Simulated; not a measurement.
Consider this model of amorphous Si64.

```xyz
64
Lattice="10.9757 -0.1041 -0.0454 -0.1041 10.6022 -0.2932 -0.0454 -0.2932 11.1821" Properties=species:S:1:pos:R:3 pbc="T T T"
Si     3.7295     1.4963     1.9423
Si     1.4405     1.5245     1.5999
Si     1.8639     0.0529     9.0892
Si     4.0994     8.4252     6.3002
Si     4.2533     0.6319     4.1169
Si     1.8240     1.4758     7.1626
Si    10.7889     4.9419     1.1270
Si     6.8279     4.3877     0.9933
Si     8.4123     1.9910     6.0319
Si     4.0938    10.0823     9.2694
Si     8.0036     2.0735     9.0715
Si     1.2317     3.9763     2.7031
Si     3.2426     6.2285     9.8089
Si     5.6714     7.1629     5.0392
Si     8.1767    10.0417     4.6715
Si     7.9923     9.1620     9.8730
Si     2.7198     6.9505     7.6107
Si     8.9727     1.0551     1.1357
Si     8.9153     6.3577     3.9855
Si     5.0351     4.9587     2.5395
Si     8.9757     4.0094     3.7385
Si     2.4388     5.0276     6.3176
Si     8.9380     3.4501     1.4795
Si     6.8746     0.0185     1.3834
Si     5.5385     4.7440     4.8900
Si     6.0532     2.8019    10.3343
Si     4.3873     3.8190     6.7194
Si     9.1076     7.2813    10.7592
Si     8.6252     9.0761     7.5703
Si     9.8829     7.0360     1.7521
Si     3.2848     3.7577     1.4847
Si     5.1066    -0.1187     7.4428
Si     8.1729     5.6892     7.6063
Si     4.9633     7.9646     9.9663
Si     7.1466     6.4762    -0.0446
Si     7.0224     2.9176     4.4481
Si    10.3529     8.6843     3.8116
Si     0.7395     8.6069     1.8428
Si     5.1878     1.0856     0.1111
Si     7.8817     7.4021     5.8785
Si     6.1729     6.0741     8.9774
Si     2.4267     3.2959    10.2871
Si     9.5315     0.5655    10.0713
Si     7.4149     0.3509     7.4042
Si     6.5839     0.6732     3.6414
Si     4.5386     4.2308     9.0735
Si    -0.0062     9.4956     7.5989
Si     9.2509     3.5469     7.5977
Si     0.7939     1.5073    10.5451
Si     0.4065     7.2484     7.4226
Si     6.0381     8.3600     0.9107
Si    10.7152     0.0592     2.3951
Si     2.6393     7.7348     3.0429
Si     2.8031     9.4148     4.6181
Si     3.9838     1.5987     6.2560
Si    -0.0191     3.1620     4.6046
Si     0.6161     3.5468     6.8749
Si     1.0383     5.2009    10.3833
Si     0.7987    10.3208     5.5684
Si    -0.0098     6.8058     5.1204
Si    10.2588     0.8206     4.6014
Si     4.9585     7.3234     2.7224
Si    10.1873     6.0078     9.0517
Si     1.8586     5.8023     4.1615
```

Level of theory: PBE, scalar-relativistic without spin-orbit coupling (plane waves to 420 eV, PAW).

A CHGNet melt-quench gave the starting glass, which DFT then relaxed. The hot cell started wider than the set density and was brought back towards it in steps. It is the lowest in DFT energy of 2 quenches. It is a model cell: composition and starting density were chosen by hand, and all elements were melted together. No dispersion term was used. Its density started from a set value of 2.35 and ended at 2.30 g/cm³. Cooling (nominally 120 K/ps over its main leg) ran many orders faster than in experiment, which tends to leave more defects and strain. One small periodic cell is one sample of the glass; other quenches scatter about these values. Volume and shape were free in the relaxation. On a 2×2×2 Γ-centred mesh force components of up to 0.26 eV/Å stay, since the relaxation ran on one k-point at (1/4, 1/4, 1/4).

Neighbours within Si-Si 2.72 Å count as bonded.

Question: Give the coordination numbers, mean bond lengths and angles.

Answer: 
The mean coordination of Si is 4.09 (2 with 3, 55 with 4, 6 with 5, 1 with 6) and the mean Si-Si bond is 2.403 Å (spread 0.078 Å, 131 counted). The bond angle at Si is mean 107.6°, spread 17.2°.

Question: Which atoms depart from the most common coordination of their element?

Answer: Si12 has 5 (Si7 2.35 Å, Si31 2.40 Å, Si56 2.42 Å, Si64 2.42 Å, Si2 2.70 Å); Si15 has 3 (Si61 2.44 Å, Si45 2.48 Å, Si37 2.71 Å; Si44 at 2.74 Å just beyond; Si9 at 2.77 Å just beyond); Si16 has 3 (Si28 2.36 Å, Si29 2.39 Å, Si43 2.47 Å); Si30 has 5 (Si38 2.35 Å, Si28 2.36 Å, Si7 2.37 Å, Si19 2.53 Å, Si37 2.68 Å); Si37 has 6 (Si60 2.43 Å, Si38 2.44 Å, Si52 2.63 Å, Si30 2.68 Å, Si59 2.70 Å, Si15 2.71 Å; Si19 at 2.74 Å just beyond; Si61 at 2.79 Å just beyond); Si46 has 5 (Si27 2.39 Å, Si26 2.43 Å, Si41 2.47 Å, Si13 2.49 Å, Si42 2.61 Å); Si52 has 5 (Si2 2.34 Å, Si18 2.37 Å, Si61 2.38 Å, Si38 2.44 Å, Si37 2.63 Å); Si59 has 5 (Si47 2.33 Å, Si61 2.36 Å, Si6 2.37 Å, Si54 2.40 Å, Si37 2.70 Å); Si61 has 5 (Si56 2.34 Å, Si59 2.36 Å, Si52 2.38 Å, Si15 2.44 Å, Si9 2.61 Å; Si37 at 2.79 Å just beyond).
